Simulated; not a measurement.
## Short convergence ladders for a (001) slab of LuAu2 (cut from a parent of space group no. 139; 6 atoms in the cell)

```xyz
6
Lattice="3.6632 0.0000 0.0000 0.0000 3.6632 0.0000 0.0000 0.0000 21.4029" Properties=species:S:1:pos:R:3 pbc="T T T"
Lu     0.0000     0.0000    12.9369
Au     1.8316     1.8316    14.4029
Au     0.0000     0.0000     7.0000
Lu     1.8316     1.8316     8.4660
Au     0.0000     0.0000     9.9319
Au     1.8316     1.8316    11.4710
```

Base method: LDA (PW92), default PAW files made with PBE (plane waves).

Base settings: basis.ecutwfc = 420 eV; kpoints.mp_grid.grid = 8 8 1; hamiltonian.xc = lda; hamiltonian.pseudopotentials = {kind: paw} (the program's default PAW files); scf.occupations.method = gaussian; scf.occupations.width = 0.1 eV.

The count of work is k-points × plane waves × bands × iterations; it is no time. 

**The vacuum**

The mesh stays at the base's, so the ladder's end is converged at best in this setting alone.

Only quantities that move along the ladder and can be compared are tabulated.

| vacuum between outermost atoms (Å) | free energy less the last step's (meV/atom) | largest difference of a force vector from the last step's (eV/Å) | count of work / last |
|---|---|---|---|
| 3.0 | -114.82 | 0.762 | 0.35 |
| 4.0 | -37.18 | 0.274 | 0.34 |
| 5.0 | -10.56 | 0.067 | 0.37 |
| 6.0 | -2.88 | 0.017 | 0.36 |
| 7.0 | -0.80 | 0.005 | 0.38 |
| 8.0 | -0.23 | 0.001 | 0.41 |
| 10.0 | -0.01 | 0.000 | 0.46 |
| 12.0 | 0.00 | 0.000 | 0.52 |
| 14.0 | 0.01 | 0.000 | 0.57 |
| 17.0 | 0.01 | 0.000 | 0.65 |
| 20.0 | 0.01 | 0.000 | 0.73 |
| 25.0 | 0.01 | 0.000 | 0.87 |
| 30.0 | 0.00 | 0.000 | 1.0 |

Smallest vacuum between outermost atoms (Å) that holds the free energy within 1 meV/atom of the last step, with all finer ones: 7.0, at 0.38 of the last step's count of work; the step before is off by 2.9 meV/atom.

Smallest vacuum between outermost atoms (Å) that holds the forces within 0.01 eV/Å of the last step, with all finer ones: 7.0, at 0.38 of the last step's count of work; the step before is off by 0.017 eV/Å.

**The plane-wave cutoff**

The mesh stays at the base's, so the ladder's end is converged at best in this setting alone.

Only quantities that move along the ladder and can be compared are tabulated.

| basis.ecutwfc | free energy less the last step's (meV/atom) | largest difference of a force vector from the last step's (eV/Å) | count of work / last |
|---|---|---|---|
| 210 eV | 6325.00 | 0.411 | 0.17 |
| 250 eV | 1173.03 | 0.275 | 0.20 |
| 295 eV | 122.14 | 0.017 | 0.23 |
| 355 eV | 4.87 | 0.003 | 0.27 |
| 420 eV | 1.30 | 0.000 | 0.35 |
| 505 eV | 0.36 | 0.000 | 0.47 |
| 630 eV | 0.11 | 0.000 | 0.65 |
| 840 eV | 0.00 | 0.000 | 1.0 |

Coarsest basis.ecutwfc that holds the forces within 0.02 eV/Å of the last step, with all finer ones: 295 eV, at 0.23 of the last step's count of work; the step before is off by 0.28 eV/Å.

Coarsest basis.ecutwfc that holds the free energy within 2 meV/atom of the last step, with all finer ones: 420 eV, at 0.35 of the last step's count of work; the step before is off by 4.9 meV/atom.

On the base run: the starting cell comes from a database of computed structures (which also holds hypothetical and non-ambient phases and stackings), without a prior relaxation at this level. The slab is cut from that crystal, and its faces are unrelaxed. Its lattice was rescaled by up to half a per cent.

Keys are those of the program.
